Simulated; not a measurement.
Input:

```
B2O3
1.0
    2.18728     1.26283     6.53375
   -2.18728     1.26283     6.53375
    0.00000    -2.52566     6.53375
B O
4 6
Cartesian
  0.00000   0.00000   8.15436
  0.00000   0.00000   1.64626
  0.00000   0.00000  11.44689
  0.00000   0.00000  17.95499
 -0.53246   1.26283  11.43406
 -0.82741  -1.09254  11.43406
  1.35987  -0.17029  11.43406
  0.53246  -1.26283   8.16719
  0.82741   1.09254   8.16719
 -1.35987   0.17029   8.16719
```

No spin polarisation.

Method: Kohn–Sham DFT with the PBEsol functional, run with PAW and 420 eV plane waves, no spin-orbit coupling. k-mesh 9×9×9 (Γ-centred); smearing 0.05 eV (Fermi–Dirac).

Q: Predict the space group and width of the top valence band.

A: The space group is R-3c (No. 167) and the width of the top valence band comes out as 0.62 eV.

This B2O3 cell is hypothetical: it was made from R-3c Ga2O3 by swapping Ga for B and then relaxed, and is not a known phase of B2O3. Its stability was not tested.
